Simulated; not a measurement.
## Generalised stacking-fault line: Ru (hcp), prismatic {10-10} plane, cut in the gap of 1.57 Å, slip along 1/3<11-20>

These are PBE (plane waves to 420 eV, PAW) values and carry that method's errors.

One fault in a tilted periodic cell of 12 layers (14.143 Å high, held); atoms relax along the normal alone, which with the held height raises the peaks somewhat. Slip vector 2.722 Å long. k-points: Γ-centred 15×9×3 mesh; occupations: Fermi-Dirac, 0.10 eV; spin polarisation not allowed. No spin-orbit coupling.

| fraction of slip | γ (mJ/m²) |
|---|---|
| 0.000 | 0 |
| 0.083 | 169 |
| 0.167 | 547 |
| 0.250 | 921 |
| 0.333 | 1160 |
| 0.417 | 1232 |
| 0.500 | 1229 |
| 0.583 | 1232 |
| 0.667 | 1160 |
| 0.750 | 922 |
| 0.833 | 551 |
| 0.917 | 173 |

The highest fault energy on the line is 1230 mJ/m² at 0.42 of the slip and the inner minima (faults that can rest on this line) comes out as none on the points computed. The steepest rise (ideal shear stress of rigid slip, from neighbouring points) is 17 GPa and the pressure of the held cell at the peak comes out as 2.53 GPa.
